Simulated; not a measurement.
Input and output of a zone-centre phonon calculation for InRh (Pm-3m, 2 atoms in the cell).

Computed with LDA (PW92), PAW files made with PBE (plane waves).

```xyz
2
Lattice="3.2097 0.0000 0.0000 0.0000 3.2097 0.0000 0.0000 0.0000 3.2097" Properties=species:S:1:pos:R:3 pbc="T T T"
In     0.0000     0.0000     0.0000
Rh     1.6048     1.6048     1.6048
```

Reference input (self-consistent single point, DFT, PBEsol, plane waves, PAW files made with PBE): basis.ecutwfc = 30.9 Ry; kpoints.mp_grid.grid = 10 10 10; hamiltonian.xc = pbesol; hamiltonian.pseudopotentials = {kind: paw} (the program's default PAW files); scf.occupations.method = gaussian; scf.occupations.width = 0.0147 Ry. This run's input differs from it in these lines:

Input:
```diff
@@ -14,3 +14,3 @@
 hamiltonian:
-  xc: pbesol
+  xc: lda
   pseudopotentials: { paw: { folder: ./paw }, kind: paw }
@@ -18,6 +18,4 @@
   occupations: { method: gaussian, width: 0.0147 Ry }
-output:
-  forces: true
-  eigenvalues: true
-  stress: true
+phonons:
+  method: dfpt
```

Output (repeated stretches shortened):

```
SCF iter   1: F=—  HF=-11737.782817 eV  |F-HF|=—  |Δ(HF+E_count)|=         —  Δρ=1.14e-1  dr2=5.30e0  ethr=3.10e-3  ⟨swp⟩=4.8  Hψ=9766  notcnv=0
all-band conjugate gradients solve this SCF's bands
preconditioner: auto → none
SCF iter   2: F=—  HF=-11737.138691 eV  |F-HF|=—  |Δ(HF+E_count)|=   6.44e-1  Δρ=6.66e-2  dr2=2.00e0  ethr=3.10e-3  ⟨swp⟩=2.4  Hψ=4679  notcnv=0
   [... lines left out ...]
SCF iter   6: F=—  HF=-11736.762610 eV  |F-HF|=—  |Δ(HF+E_count)|=   4.31e-6  Δρ=4.52e-5  dr2=4.25e-7  ethr=1.72e-7  ⟨swp⟩=2.5  Hψ=3751  notcnv=0
SCF iter   7: F=—  HF=-11736.762606 eV  |F-HF|=—  |Δ(HF+E_count)|=   3.90e-6  Δρ=6.72e-6  dr2=9.04e-9  ethr=1.42e-9  ⟨swp⟩=2.0  Hψ=4182  notcnv=0
SCF iter   8: F=—  HF=-11736.762606 eV  |F-HF|=—  |Δ(HF+E_count)|=   2.76e-9  Δρ=5.61e-7  dr2=6.23e-11  ethr=3.01e-11  ⟨swp⟩=2.0  Hψ=4307  notcnv=0
SCF iter   9: F=-11736.762606 eV  HF=-11736.762606 eV  |F-HF|=1.82e-12  |Δ(HF+E_count)|=  1.82e-11  Δρ=2.71e-8  dr2=7.75e-14  ethr=1.00e-12  ⟨swp⟩=5.2  Hψ=9571  notcnv=0
SCF 1 converged in 9 iterations: F = -11736.762606 eV  dr2 = 7.75e-14
DFPT response loops at Γ: preconditioner auto → Kerker (q_TF=auto, 2.684 Å⁻¹) (partly filled bands, converged f_vac=0.000) …
Free energy (F): -11736.762606 eV
Internal energy: -11736.738166 eV  (E = F + TS)
E sigma→0 (E₀):  -11736.750386 eV
Entropy (-TS):   -0.024439 eV (-12.220 meV/atom)
Fermi energy:    17.635984 eV
--- Phonons (Γ-DFPT): 2 representative perturbations + reference, on 126 of 1000 k-points (Σ response iterations 6) ---
  k mesh reduced under 8 symmetry operations, with k and −k counted as one. Each operation leaves every solved perturbation unchanged …
  ASR residual: 5.586e-5 → 0.000e0 eV/Å²; symmetrization residual: 4.932e-6 eV/Å²
  ASR residual per site (eV/Å²): 1.51e-5 5.59e-5
  Γ frequencies (cm⁻¹): 0.00 0.00 0.00 161.54 161.54 161.54
  non-analytic LO–TO correction: not included (Born effective charges unavailable; polar crystals: no LO–TO splitting at Γ)
```

The run converged in 9 iterations. 

Summary of the result:
| Item | Value |
|---|---|
| Free energy E − TS (on the zero of these files) | -11736.7626 eV |
| Fermi level (on the code's own zero) | 17.64 eV |
| Zone-centre frequencies (cm⁻¹; negative means imaginary) | 0, 0, 0, 162, 162, 162 |

The starting cell comes from a database of computed structures (which also holds hypothetical and non-ambient phases and stackings), without a prior relaxation at this level. Spin polarisation is off.
